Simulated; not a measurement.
Effect of C on a Mo site on MoSi2

Consider a 9-atom supercell of MoSi2 (space group I4/mmm, No. 139; a = 3.2170 Å, c = 7.8732 Å) at its relaxed geometry.

It is then changed as follows: a neutral C on a Mo site, atoms relaxed at fixed cell, starting from a slightly rattled geometry.

The values are results of Kohn–Sham DFT with the PBE functional, run with PAW and 420 eV plane waves, scalar-relativistic without spin-orbit coupling, earlier PAW set, not measurements. k-mesh 9×9×9 (Γ-centred); smearing 0.05 eV (Fermi–Dirac).

The pressure goes from zero to 4.0 GPa and the shift of the substituted atom off its lattice site amounts to 2.52 Å, relative to the other atoms. The C thus doesn't stay on the Mo site: it ends bonded to four Si atoms and leaves the Mo site empty, and the pressure is that of this final structure.

Final structure:

```xyz
9
Lattice="-1.6085 1.6085 3.9366 1.6085 -1.6085 3.9366 6.4340 3.2170 0.0000" Properties=species:S:1:pos:R:3 pbc="T T T"
C      1.4173    -0.0010    -1.7420
Mo     1.4210     1.6112     4.1630
Mo     4.5921     1.5647     4.1628
Si    -0.0867    -0.2225     2.9285
Si     3.0073     0.1578     2.8728
Si     3.0850     3.2792     2.8887
Si    -0.4125     0.1030     5.3973
Si     3.1844    -0.0199     5.4529
Si     3.0892     3.2748     5.4368
```

The cell is small, so the values are those of an ordered compound at a high defect concentration; dilute-limit values will differ. The final runs are not spin-polarised. The defect cell is not spin-polarised.
